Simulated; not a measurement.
The reference is NbN in the rock salt structure (space group Fm-3m, No. 225).

```
NbN
1.0
    0.00000     2.20563     2.20563
    2.20563     0.00000     2.20563
    2.20563     2.20563     0.00000
N Nb
1 1
Direct
  0.00000   0.00000   0.00000
  0.50000   0.50000   0.50000
```

Cartesian axes are those of the cell as printed.

Computed with r2SCAN, spin-orbit coupling left out.

Base values:

| Quantity | Result |
|---|---|
| Pressure | 0.0 GPa |
| Band gap | zero |

The change: the cell is stretched by 5.38 % along z with no lateral relaxation; the atoms relax in the strained cell.

Question: Predict the new energy relative to the base, pressure and band gap.

Answer: The energy goes up by 53 meV/atom; the pressure (mean of the normal stresses, compression positive) goes from zero to -13.4 GPa; the band gap stays zero.

Without a gap, meshes like the base's 18×18×18 leave anisotropic stresses uncertain by several tenths of a GPa, and small strain energies with them. No phonon test of stability was made. All final runs are without spin polarisation.
